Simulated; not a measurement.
The reference is HfO2 in the fluorite structure (space group Fm-3m, No. 225; a = 5.098 Å). Axes: x, y, z lie along the cube axes.

Level of theory: PBE, no SOC.

One thing is altered: uniaxial strain ε_zz = +0.50 %, all other strain components held at zero, atoms relaxed at fixed cell.

Task: Predict the stress tensor and what it implies for the stiffness.

Result: Stress of the strained cell less that of the base (GPa, compression positive):
```
  -0.47    0.00    0.00
   0.00   -0.47    0.00
   0.00    0.00   -2.70
```

Then −Δσ_ii/ε with ε = 0.0050 gives relaxed-ion elastic constants: C33 ≈ 540 GPa, C13 ≈ 94 GPa and C23 ≈ 94 GPa.

Whether these cells are dynamically stable was not tested. This is not the structure that HfO2 has at room temperature and ambient pressure.
